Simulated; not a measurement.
# Several settings converged on a (110) slab of HfSi2 (cut from a parent of space group no. 63; 12 atoms in the cell)

```
HfSi2
1.0
    3.65956     0.00000     0.00000
    0.00000     7.54291     0.00000
    0.00000     0.00000    20.34671
Hf Si
4 8
Direct
  0.75000   0.38944   0.48156
  0.25000   0.90511   0.34404
  0.75000   0.27187   0.65596
  0.25000   0.78754   0.51844
  0.75000   0.17707   0.36923
  0.25000   0.11749   0.45636
  0.25000   0.54783   0.40358
  0.75000   0.74672   0.42201
  0.75000   0.05949   0.54364
  0.25000   0.99991   0.63077
  0.25000   0.43025   0.57799
  0.75000   0.62915   0.59642
```

Base method: LDA (PW92), default PAW files made with PBE (plane waves).

Base settings: basis.ecutwfc = 420 eV; kpoints.mp_grid.grid = 7 3 1; hamiltonian.xc = lda; hamiltonian.pseudopotentials = {kind: paw} (the program's default PAW files); scf.occupations.method = gaussian; scf.occupations.width = 0.1 eV.

The count of work is k-points × plane waves × bands × iterations; it is no time. Core times come from one kind of shared machine, to one figure; runs under 30 s give none.

**The k-point mesh**

Only quantities that move along the ladder and can be compared are tabulated.

| kpoints.mp_grid.grid | free energy less the last step's (meV/atom) | largest difference of a force vector from the last step's (eV/Å) | count of work / last | core time / last (rough) |
|---|---|---|---|---|
| 2 1 1 | 149.36 | 0.529 | 0.037 | – |
| 3 2 1 | -1.20 | 0.284 | 0.062 | – |
| 4 2 1 | -1.99 | 0.176 | 0.093 | – |
| 5 3 1 | 4.77 | 0.090 | 0.083 | – |
| 6 3 1 | 1.90 | 0.047 | 0.12 | 0.1 |
| 7 3 1 | -0.41 | 0.050 | 0.12 | 0.1 |
| 8 4 1 | -0.65 | 0.024 | 0.23 | 0.2 |
| 9 5 1 | -0.81 | 0.026 | 0.21 | 0.2 |
| 11 5 1 | 0.24 | 0.012 | 0.25 | 0.3 |
| 12 6 1 | 0.21 | 0.010 | 0.39 | 0.4 |
| 14 7 1 | -0.02 | 0.005 | 0.44 | 0.5 |
| 17 8 1 | 0.03 | 0.002 | 0.62 | 0.6 |
| 20 10 1 | -0.01 | 0.001 | 0.92 | 0.9 |
| 23 11 1 | 0.00 | 0.000 | 1.0 | 1 |

Coarsest kpoints.mp_grid.grid that holds the free energy within 1 meV/atom of the last step, with all finer ones: 7 3 1, at 0.12 of the last step's count of work and about 0.1 of the last step's time; the step before is off by 1.9 meV/atom.

Coarsest kpoints.mp_grid.grid that holds the forces within 0.02 eV/Å of the last step, with all finer ones: 11 5 1, at 0.25 of the last step's count of work and about 0.3 of the last step's time; the step before is off by 0.026 eV/Å.

**The depth of the slab**

On a (110) slab of HfSi2 (cut from a parent of space group no. 63; 6 atoms in the cell), and deeper slabs.

Surface energy = (E_slab − N e_bulk)/2A, with e_bulk from the bulk crystal on its finest mesh (910 k-points); errors per atom of slab and bulk, whose meshes differ, grow with N. The bulk cell stands at -6.4 GPa at this level, so the slab is strained in the plane.

The mesh stays at the base's, so the ladder's end is converged at best in this setting alone.

Only quantities that move along the ladder and can be compared are tabulated.

| atoms | unrelaxed surface energy (J/m²) | count of work / last | core time / last (rough) |
|---|---|---|---|
| 6 | 2.466 | 0.074 | – |
| 12 | 2.462 | 0.20 | 0.1 |
| 18 | 2.446 | 0.31 | 0.2 |
| 24 | 2.444 | 0.53 | 0.4 |
| 30 | 2.437 | 0.75 | 0.7 |
| 36 | 2.434 | 1.0 | 1 |

Smallest size that holds the unrelaxed surface energy within 0.02 J/m² of the last step, with all finer ones: 18, at 0.31 of the last step's count of work and about 0.2 of the last step's time; the step before is off by 0.027 J/m².

On the base run: the starting cell comes from a database of computed structures (which also holds hypothetical and non-ambient phases and stackings), without a prior relaxation at this level. The slab is cut from that crystal, and its faces are unrelaxed. Its lattice was rescaled by up to half a per cent. Spin polarisation is off, though cut faces can carry moments; the slab shows no gap. In the base run, forces exceed 1 eV/Å.

Keys are those of the program.
